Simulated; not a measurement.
## Short convergence ladders for PbI₂ (R-3m, 3 atoms in the cell)

```
PbI2
1.0
    2.30173     1.32891     7.31112
   -2.30173     1.32891     7.31112
    0.00000    -2.65781     7.31112
Pb I
1 2
Direct
  0.00000   0.00000   0.00000
  0.75135   0.75135   0.75135
  0.24865   0.24865   0.24865
```

Base method: LDA (PW92), default PAW files made with PBE (plane waves).

Base settings: basis.ecutwfc = 420 eV; kpoints.mp_grid.grid = 6 6 6; hamiltonian.xc = lda; hamiltonian.pseudopotentials = {kind: paw} (the program's default PAW files); scf.occupations.method = fermi_dirac; scf.occupations.width = 0.05 eV.

Core times come from one kind of shared machine, to one figure; runs under 30 s give none.

**Zone-centre phonons against the cutoff**

In this ladder: scf.occupations.method = fixed; scf.occupations.width = default; phonons.method = dfpt; phonons.dielectric = true; phonons.rigid_motions = translations.

The mesh stays at the base's, so the ladder's end is converged at best in this setting alone.

Frequencies are those of the unrelaxed cell, without the LO-TO term of polar crystals.

Only quantities that move along the ladder and can be compared are tabulated.

ε∞ and Born charges come from denser meshes that the program picks itself.

```tsv
basis.ecutwfc	highest zone-centre frequency (cm⁻¹)	lowest optical frequency (cm⁻¹)	largest Born charge (mean of the diagonal) (e)	mean ε∞	core time / last (rough)
210 eV	113.5	71.1	3.059	5.669	0.9
295 eV	106.5	51.8	3.211	5.731	0.6
355 eV	107.2	53.2	3.214	5.732	0.6
420 eV	107.2	53.1	3.214	5.732	1
```

Coarsest basis.ecutwfc that holds the largest Born charge (mean of the diagonal) within 0.01 e of the last step, with all finer ones: 295 eV; the step before is off by 0.15 e.

Coarsest basis.ecutwfc that holds the lowest optical frequency within 5 cm⁻¹ of the last step, with all finer ones: 295 eV; the step before is off by 18 cm⁻¹.

Coarsest basis.ecutwfc that holds the highest zone-centre frequency within 1 cm⁻¹ of the last step, with all finer ones: 295 eV; the step before is off by 6.3 cm⁻¹.

**The force threshold of a relaxation**

On PbI₂ (R3m, 3 atoms in the cell): one atom moved by 0.15 angstrom.

In this ladder: relax = atoms.

The mesh stays at the base's, so the ladder's end is converged at best in this setting alone.

Only quantities that move along the ladder and can be compared are tabulated.

| relax.f_tol | free energy less the last step's (meV/atom) | largest force left (eV/Å) | relaxation steps |
|---|---|---|---|
| 0.2 eV/Å | 0.90 | 0.1467 | 2 |
| 0.05 eV/Å | 0.03 | 0.0190 | 3 |
| 0.02 eV/Å | 0.00 | 0.0049 | 4 |
| 0.001 eV/Å | 0.00 | 0.0001 | 5 |

Coarsest relax.f_tol that holds the largest force left within 0.01 eV/Å of the last step, with all finer ones: 0.02 eV/Å; the step before is off by 0.019 eV/Å.

Coarsest relax.f_tol that holds the free energy within 0.5 meV/atom of the last step, with all finer ones: 0.05 eV/Å; the step before is off by 0.90 meV/atom.

On the base run: the starting cell comes from a database of computed structures (which also holds hypothetical and non-ambient phases and stackings), without a prior relaxation at this level. Its lattice was rescaled by up to half a per cent.

Keys are those of the program.
